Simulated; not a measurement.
We consider RbNiBr3 (P6₃/mmc, No. 194; start COD 1527093), described by PBEsol (plane waves, PAW).

Numerical settings: plane-wave cutoff 520 eV, 6×6×6 k mesh, Fermi–Dirac smearing 0.01 eV, spin-polarised with parallel moments, scalar-relativistic PAW data made under PBE.

Cell (relaxed at this level):

```
NiRbBr3
1.0
    7.24417     0.00000     0.00000
   -3.62209     6.27364     0.00000
    0.00000     0.00000     6.13057
Ni Rb Br
2 2 6
Direct
  0.00000   0.00000   0.00000
  0.00000   0.00000   0.50000
  0.33333   0.66667   0.75000
  0.66667   0.33333   0.25000
  0.15854   0.84146   0.25000
  0.31709   0.15854   0.75000
  0.15854   0.31709   0.25000
  0.84146   0.15854   0.75000
  0.68291   0.84146   0.25000
  0.84146   0.68291   0.75000
```
Starting moments (μB, in the order of the record's atoms Ni Ni Rb Rb Br Br Br Br Br Br): 2.0 2.0 0.0 0.0 0.0 0.0 0.0 0.0 0.0 0.0.

Problem. Give the computed band gap, smallest direct gap on the k points sampled and magnetic moment (largest site, within a sphere).

Solution. 
band gap: 0.54 eV
smallest direct gap on the k points sampled: 0.62 eV
magnetic moment (largest site, within a sphere): 1.37 μB

Note: the magnetic order was assumed, not searched for or taken from measurement; the relaxation could not lower the start's symmetry, so the cell can be a saddle point above a distorted one.

Moments are spin moments.

Spin–orbit coupling is not included.

The computed numbers hold no vibrational or temperature effects.

The program is a first-principles code.
